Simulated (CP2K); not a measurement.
**Sensitivity of a calculation on CdCl2 (R-3m, 3 atoms in the cell) to its settings**

```xyz
3
Lattice="6.1852 0.0000 0.0000 5.0041 3.6352 0.0000 5.0041 1.6258 3.2514" Properties=species:S:1:pos:R:3 pbc="T T T"
Cd     0.0000     0.0000     0.0000
Cl     4.0484     1.3153     0.8129
Cl    12.1451     3.9458     2.4386
```

Base run A: PBEsol, GPW, DZVP-MOLOPT-SR-GTH basis, GTH-PBE potentials (GTH_POTENTIALS) in CP2K, self-consistent single point.

Its settings: CUTOFF = 500 Ry; REL_CUTOFF = 60 Ry; SMEAR/METHOD = MARZARI_VANDERBILT; SIGMA = 0.2 eV; KPOINTS/SCHEME = MONKHORST-PACK 5 5 5; XC_FUNCTIONAL = PBE:PBESOL; Cd/BASIS_SET = DZVP-MOLOPT-SR-GTH-q12; Cd/POTENTIAL = GTH-PBE-q12; Cl/BASIS_SET = DZVP-MOLOPT-SR-GTH-q7; Cl/POTENTIAL = GTH-PBE-q7; METHOD = GPW; EPS_DEFAULT = 1e-11; NGRIDS = 5; SCF_GUESS = ATOMIC; EPS_SCF = 1e-06; MAX_SCF = 100; ADDED_MOS = 5; MIXING/METHOD = BROYDEN_MIXING; MIXING/ALPHA = 0.2; MIXING/NBUFFER = 10.

The starting cell comes from a database of published, mostly measured structures (it also holds non-ambient and calculated ones), without a prior relaxation at this level. Its lattice was rescaled by a random factor within 2.5 % of one. Values carry the incompleteness of an atom-centred basis. The potentials were made for another functional than the one used.

ΔF is the free energy per atom less that of run A. A dash stands where there is no value to compare (another energy zero or no entropy term, no result, no spin, no clean gap, or a mesh too coarse for one). Absolute energies have different zeros for different potentials, functionals, Hubbard and dispersion terms and are not compared across them.

Runs E sample the zone with one or two k-points, far too few for so small a cell.

Runs:
- B: ADDED_MOS: 5 → 16
- C: KPOINTS/SCHEME: MONKHORST-PACK 5 5 5 → MONKHORST-PACK 4 4 4; GAMMA_CENTERED: default → T
- D: XC_FUNCTIONAL: PBE:PBESOL → GGA_X_RPBE + GGA_C_PBE; PAIR_POTENTIAL/TYPE: default → DFTD3; REFERENCE_FUNCTIONAL: default → RPBE; R_CUTOFF: default → 15 angstrom [RPBE-D3(0)]
- E: 2 x 2 x 1 supercell at the zone centre alone; ADDED_MOS: 5 → 17; KPOINTS/SCHEME: MONKHORST-PACK 5 5 5 → default
- F: FULL_GRID: default → T
- G: SMEAR/METHOD: MARZARI_VANDERBILT → default; SIGMA: 0.2 eV → default
- H: KPOINTS/SCHEME: MONKHORST-PACK 5 5 5 → MONKHORST-PACK 10 10 10; GAMMA_CENTERED: default → T
- I: METHOD: GPW → GAPW [PBEsol, GAPW]
- J: REL_CUTOFF: 60 Ry → 50 Ry
- K: MIXING/NBUFFER: 10 → 4

```csv
run,ΔF (meV/atom),pressure (GPa),largest force (eV/Å),k-points,valence electrons
A,0.00,1.18,0.048,63,26
B,0.00,1.18,0.048,63,26
C,1.87,1.23,0.049,36,26
D,–,3.54,0.375,63,26
E,166.9,3.22,0.131,1,104
F,0.00,1.18,0.048,125,26
G,0.00,1.18,0.048,63,26
H,-0.33,1.18,0.048,504,26
I,–,1.18,0.048,63,26
J,0.00,1.18,0.048,63,26
K,0.00,1.18,0.048,63,26
```

Run E against A: The free energy rises by 167 meV/atom, the pressure goes from 1.18 to 3.22 GPa and the largest force goes from 0.048 to 0.131 eV/Å.

Run J against A: The free energy hardly moves (within 1 meV/atom), the pressure stays at 1.18 GPa, the largest force stays at 0.048 eV/Å and the gap on the mesh stays at 3.285 eV.
